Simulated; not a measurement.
## Effect of x(Pd) = 0.75, 8 atoms, Cm on CdTe

The reference is CdTe in the zinc blende structure (space group F-43m, No. 216; a = 6.618 Å).

The other end (x = 1) is PdTe in the zinc blende structure (space group F-43m, No. 216; a hypothetical phase, not in the database extracts checked): 27.64 Å³/atom, gap zero; this end may not be an ambient phase.

Perturbation: a fraction x = 0.75 of the Cd sites is given to Pd, ordered in a cell of 8 atoms (starting symmetry Cm) and fully relaxed.

Computed with PBE (PAW; 420 eV plane waves; no spin-orbit coupling). Settings: 11×11×7 k-points, 0.05 eV Fermi–Dirac smearing, for the changed cell.

The band gap becomes zero (base: 0.59 eV) and the mixing energy amounts to 0.00 eV/atom (to 0.01 eV only: unlike meshes or grids) (against an end that may be hypothetical). The deviation of the volume from the linear (Vegard-type) interpolation is -9.3 %.

These are small ordered cells, not random alloys; other orderings at the same x differ. Spin-orbit coupling, missing from the scalar runs, can matter with Te. Whether these cells are dynamically stable was not tested. All final runs are without spin polarisation. CdPd3Te4 and PdTe have a high density of states at the Fermi level and may be magnetic at this level. Under x(Pd) = 0.75, 8 atoms, Cm the cell changed shape so far that it is another structure.
